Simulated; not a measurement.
H on the 1x1 (111) surface of ScAl3 (cut with top plane 3 Al + Sc), one in a 1x1 cell: adsorption energies (eV for each) against ½ H2(g) (plane waves, PAW). Structures relaxed with PBE; the other functionals are single points on them, with slab and gas at the same level. No dispersion, zero-point or thermal terms. Rows are starts at which the adsorbate stayed; left out, since it moved away, changed or didn't bind there, or the run didn't converge: bridge Al-Al (span 2.9 Å).

Host crystal: ScAl3, a metal or without a clear band gap (PBE).

Model: 17-atom slab, 7.4 Å thick at the start under the adsorbate (thin: gaps and levels are the slab's own), 6x6x1 mesh, Fermi-Dirac 0.1 eV, dipole correction, 8 atoms held, the rest relaxed; each run with such symmetry as its start has; no spin, no spin-orbit, no U, no dispersion correction.

```
site                                      PBE   RPBE  r2SCAN
--------------------------------------  -----  -----  ------
top Al                                   0.32   0.40    0.30
top Sc                                   0.89   0.99    0.94
hollow Al-Al-Sc over Al at depth 4.9 Å  -0.36  -0.24   -0.42
hollow Al-Al-Sc over Al at depth 2.5 Å  -0.25  -0.12   -0.29
```

RPBE moves the energies by 0.11 eV on average against PBE and puts 'hollow Al-Al-Sc over Al at depth 4.9 Å' lowest, as PBE does. r2SCAN moves the energies by -0.02 eV on average against PBE and puts 'hollow Al-Al-Sc over Al at depth 4.9 Å' lowest, as PBE does.

The program is a quantum-chemistry and plane-wave code.
